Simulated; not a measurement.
System: HgBr (I4/mmm, No. 139). Method: r²SCAN+rVV10 (PAW).

Settings: plane-wave cutoff 500 eV, 8×8×8 k mesh, gaussian smearing 0.02 eV, scalar-relativistic PAW data made under PBE.

Computed at the level's own relaxed cell.

**Question.** Estimate the volume per atom, equilibrium lattice constant a and lattice parameter c that the calculation returns.

**Answer.** 
* **volume per atom**: 29.86 Å³/atom
* **equilibrium lattice constant a**: 4.605 Å
* **lattice parameter c**: 11.262 Å

Spin–orbit coupling is not included; it can shift volumes and moduli of such heavy elements.

The computed numbers hold no vibrational or temperature effects.

Cost on a shared machine: roughly 5 core-minutes.
